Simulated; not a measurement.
3C silicon carbide, cell Si32C32, at 300 K and a fixed volume of 10.50 Å³/atom (total pressure 1.3 GPa in the classical run, on this k-sampling). The numbers are results of PBE (plane waves, PAW), not measurements. k-points: Γ only. The nuclei were sampled twice by Langevin dynamics: as classical particles (1.8 ps), and as quantum particles by path-integral MD with a ring of 7 beads (1.1 ps). The classical run's thermal shifts were scaled from its mean of 299 K to the target. k_BT = 25.9 meV.

With classical nuclei:

```
Quantity                                                                    Result
--------------------------------------------------------------------  ------------
kinetic energy of the nuclei (meV/atom)                                         39
potential energy above the static lattice (meV/atom)                        38 ± 1
pressure above the static lattice's (GPa)                              1.04 ± 0.02
U_iso of C (mean-square displacement along one axis)                     0.0018 Å²
U_iso of Si (mean-square displacement along one axis)                    0.0017 Å²
C-Si bond: mean and spread (Å)                                        1.898, 0.041
shift of the gap at the cell's Γ point from the static lattice (meV)          -180
```

Task: What do these quantities become with quantum nuclei?

Result: 
kinetic energy of the nuclei (meV/atom): 63
potential energy above the static lattice (meV/atom): 62 ± 1
pressure above the static lattice's (GPa): 1.87 ± 0.01
U_iso of C (mean-square displacement along one axis): 0.0027 Å²
U_iso of Si (mean-square displacement along one axis): 0.0021 Å²
C-Si bond: mean and spread (Å): 1.899, 0.055
shift of the gap at the cell's Γ point from the static lattice (meV): -240
